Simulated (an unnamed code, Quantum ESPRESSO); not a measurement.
Code comparison for Os (P-1, 2 atoms in the cell)

Zone-centre phonon calculation.

```
CELL_PARAMETERS angstrom
      2.74613     0.00000     0.00000
     -1.37306     2.37822     0.00000
      0.00000     0.00000     4.32631
ATOMIC_POSITIONS crystal
  Os 0.32789 0.66029 0.25341
  Os 0.67211 0.33971 0.74659
```

Shared settings, as the unnamed code writes them: kpoints.mp_grid.grid = 9 9 5; scf.occupations.method = fermi_dirac; scf.occupations.width = 0.1 eV. Potentials and cutoffs stand in the table.

| code | model | highest zone-centre frequency (cm⁻¹) | cutoff |
|---|---|---|---|
| unnamed code | PBE, PAW files | 227 | 420 eV |
| Quantum ESPRESSO | PBE, GBRV 1.5 ultrasoft (PBE) pseudopotentials | 227 | 40 Ry |

On the unnamed code's run: spin-orbit coupling is off. Spin polarisation is off.

The spread over the programs that give each value: highest zone-centre frequency within 0.0 cm⁻¹.

The starting cell comes from a database of computed structures (which also holds hypothetical and non-ambient phases and stackings), without a prior relaxation at this level. Its atoms were displaced at random from the sites of space group no. 194.

Keys are those of the unnamed code.
